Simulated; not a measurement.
Starting structure for CH3 on the (100) surface of germanium (p(2x2) alternately buckled dimers; a constructed slab, bottom: dihydride, held), one in a cell of 66 Å², started at the site 'hollow Ge-Ge-Ge-Ge over Ge at depth 3.2 Å'.

```yaml
crystal:
  lattice:
    - [8.14587, 0.00000, 0.00000]
    - [0.00000, 8.14587, 0.00000]
    - [0.00000, 0.00000, 30.50000]
  atoms:
    - { symbol: Ge, position: [0.25000, 0.00000, 0.34812] }
    - { symbol: Ge, position: [0.75000, 0.00000, 0.34812] }
    - { symbol: Ge, position: [0.25000, 0.50000, 0.34812] }
    - { symbol: Ge, position: [0.75000, 0.50000, 0.34812] }
    - { symbol: Ge, position: [0.25000, 0.25000, 0.39534] }
    - { symbol: Ge, position: [0.75000, 0.25000, 0.39534] }
    - { symbol: Ge, position: [0.25000, 0.75000, 0.39534] }
    - { symbol: Ge, position: [0.75000, 0.75000, 0.39534] }
    - { symbol: Ge, position: [0.99798, 0.25025, 0.44210] }
    - { symbol: Ge, position: [0.50202, 0.24975, 0.44210] }
    - { symbol: Ge, position: [0.99798, 0.74975, 0.44210] }
    - { symbol: Ge, position: [0.50202, 0.75025, 0.44210] }
    - { symbol: Ge, position: [0.99146, 0.00000, 0.48903] }
    - { symbol: Ge, position: [0.50156, 0.00000, 0.48925] }
    - { symbol: Ge, position: [0.99844, 0.50000, 0.48925] }
    - { symbol: Ge, position: [0.50854, 0.50000, 0.48903] }
    - { symbol: Ge, position: [0.24535, 0.00000, 0.53298] }
    - { symbol: Ge, position: [0.74599, 0.00000, 0.53930] }
    - { symbol: Ge, position: [0.25465, 0.50000, 0.53298] }
    - { symbol: Ge, position: [0.75401, 0.50000, 0.53930] }
    - { symbol: Ge, position: [0.25000, 0.25000, 0.57925] }
    - { symbol: Ge, position: [0.75000, 0.25000, 0.58772] }
    - { symbol: Ge, position: [0.25000, 0.75000, 0.57925] }
    - { symbol: Ge, position: [0.75000, 0.75000, 0.58772] }
    - { symbol: Ge, position: [0.01083, 0.23375, 0.63209] }
    - { symbol: Ge, position: [0.48917, 0.26625, 0.63209] }
    - { symbol: Ge, position: [0.01083, 0.76625, 0.63209] }
    - { symbol: Ge, position: [0.48917, 0.73375, 0.63209] }
    - { symbol: Ge, position: [0.07854, 0.00000, 0.68573] }
    - { symbol: Ge, position: [0.37519, 0.00000, 0.65713] }
    - { symbol: Ge, position: [0.12481, 0.50000, 0.65713] }
    - { symbol: Ge, position: [0.42146, 0.50000, 0.68573] }
    - { symbol: H, position: [0.39806, 0.00000, 0.31517] }
    - { symbol: H, position: [0.10194, 0.00000, 0.31517] }
    - { symbol: H, position: [0.89806, 0.00000, 0.31517] }
    - { symbol: H, position: [0.60194, 0.00000, 0.31517] }
    - { symbol: H, position: [0.39806, 0.50000, 0.31517] }
    - { symbol: H, position: [0.10194, 0.50000, 0.31517] }
    - { symbol: H, position: [0.89806, 0.50000, 0.31517] }
    - { symbol: H, position: [0.60194, 0.50000, 0.31517] }
    - { symbol: C, position: [0.22687, 0.23842, 0.71261] }
    - { symbol: H, position: [0.35331, 0.23842, 0.72474] }
    - { symbol: H, position: [0.16364, 0.34792, 0.72474] }
    - { symbol: H, position: [0.16364, 0.12891, 0.72474] }
```

The numbers are results of PBE (plane waves to 420 eV, PAW), not measurements.

Slab: 44 atoms, 11.3 Å thick at the start with caps and adatoms under the adsorbate (thin: gaps and levels are the slab's own); k 3x3x1, smearing 0.01 eV, dipole-corrected; 24 atoms held, the rest relaxed; no symmetry held; spin-polarised, no spin-orbit, no U, no dispersion correction. Held atoms (counted from 1): 1, 2, 3, 4, 5, 6, 7, 8, 9, 10, 11, 12, 13, 14, 15, 16, 33, 34, 35, 36, 37, 38, 39, 40.

**Question.** Which atoms move most when this structure relaxes, how far, and what energy is gained?

**Answer.** the energy falls by 3.70 eV. The run ends with a moment of 0.0 μB a cell, a value that depends on the mesh. At the end it is bonded to Ge. In PBE it is, or lies within 0.03 eV of, the lowest of the starts that converged. Moves over a fifth of the largest (Å, atoms counted from 1):

```json
[
 {"atom": "H43", "Δx": "-2.24", "Δy": "-2.82", "Δz": "0.30"},
 {"atom": "H42", "Δx": "-2.30", "Δy": "-1.05", "Δz": "0.79"},
 {"atom": "C41", "Δx": "-1.66", "Δy": "-1.94", "Δz": "0.65"},
 {"atom": "H44", "Δx": "-0.78", "Δy": "-1.95", "Δz": "0.79"}
]
```

Path of the relaxation:

| step | E − E_final (eV) | largest force component (eV/Å) |
|---|---|---|
| 1 | 3.702 | 1.577 |
| 5 | 2.460 | 0.591 |
| 9 | 1.629 | 1.252 |
| 13 | 0.679 | 0.244 |
| 18 | 0.249 | 0.122 |
| 22 | 0.074 | 0.230 |
| 26 | 0.008 | 0.213 |
| 30 | 0.000 | 0.013 |
